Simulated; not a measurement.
# LaN, pressure series

Take LaN in the rock salt structure (space group Fm-3m, No. 225; a = 5.310 Å; a model cell) as the base.

Cell and atoms are relaxed at each pressure.

Method: plane-wave PAW DFT at the PBE level (unnamed code 420 eV), without spin-orbit coupling.

```json
[
 {"P (GPa)": "-1.00", "V (Å³/atom)": "18.876"},
 {"P (GPa)": "0.29", "V (Å³/atom)": "18.675"},
 {"P (GPa)": "0.69", "V (Å³/atom)": "18.616"},
 {"P (GPa)": "1.50", "V (Å³/atom)": "18.497"},
 {"P (GPa)": "3.00", "V (Å³/atom)": "18.286"},
 {"P (GPa)": "5.00", "V (Å³/atom)": "18.021"},
 {"P (GPa)": "7.50", "V (Å³/atom)": "17.712"},
 {"P (GPa)": "10.00", "V (Å³/atom)": "17.423"}
]
```

Fit a third-order Birch–Murnaghan equation of state.

Least squares on P(V) = (3B₀/2)[(V₀/V)^(7/3) − (V₀/V)^(5/3)]·[1 + (3/4)(B₀′ − 4)((V₀/V)^(2/3) − 1)] gives V₀ = 18.72 Å³/atom, B₀ = 123 GPa and B₀′ = 3.6.

Load acts through the strain it causes; cell and atoms are relaxed under it. No phonon test of stability was made. No other phases were tried under pressure. The base started in P3_121 and relaxed to Fm-3m at this level. The final runs are not spin-polarised.
